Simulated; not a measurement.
```xyz
16
Lattice="-2.9165 5.0520 0.0000 -2.9180 -5.0529 -0.0001 2.9173 0.0005 5.6718" Properties=species:S:1:pos:R:3 pbc="T T T"
W     -1.4617    -2.5247     0.0092
W     -1.4566    -2.5277     2.8320
W     -2.9149    -0.0017     0.0039
W     -2.9199     0.0013     2.8266
W     -0.0026     0.0018     0.0092
W      0.0024    -0.0012     2.8320
W     -1.4559     2.5248     0.0039
W     -1.4609     2.5277     2.8266
C     -2.9168     3.3678     1.4180
C     -0.0006    -1.6842     4.2538
C     -1.4586     0.8418     1.4178
N     -1.4572     0.8411     4.2538
C     -4.3758     0.8414     1.4180
C      1.4584     0.8423     4.2539
C     -2.9176    -1.6847     1.4178
N      0.0018     3.3675     4.2539
```

The mixing enthalpy is taken against the end members in the WC type type (which need not be the stable form of WC and WN), relaxed in the same cell and mesh.

The numbers are results of PBE (plane waves to 420 eV, PAW), not measurements. No spin–orbit coupling; with elements this heavy it can move edges by tenths of an eV. Its k-point mesh 7×7×6, Fermi–Dirac width 0.05 eV.

**Question.** Give the composition and order of this alloy cell, and its volume, bond lengths and mixing enthalpy.

**Answer.** A 16-atom cell of W(C,N) started in the WC type structure, site fractions C 0.750, N 0.250, short-range order 0.00 in the first shell of the mixed sites (0 is random, a negative value favours unlike neighbours), space group Imm2 at the end, an ordered arrangement that its symmetry holds.
* **volume per atom**: 10.45 Å³
* **C–W bonds**: 2.200 Å on average, from 2.193 to 2.205 (36)
* **N–W bonds**: 2.208 Å on average, from 2.205 to 2.210 (12)
* **mixing enthalpy per site of the mixed sublattice**: -184 meV
* **departure of the mean lattice parameter from Vegard's line**: under 0.15 %, inside the noise of the relaxations
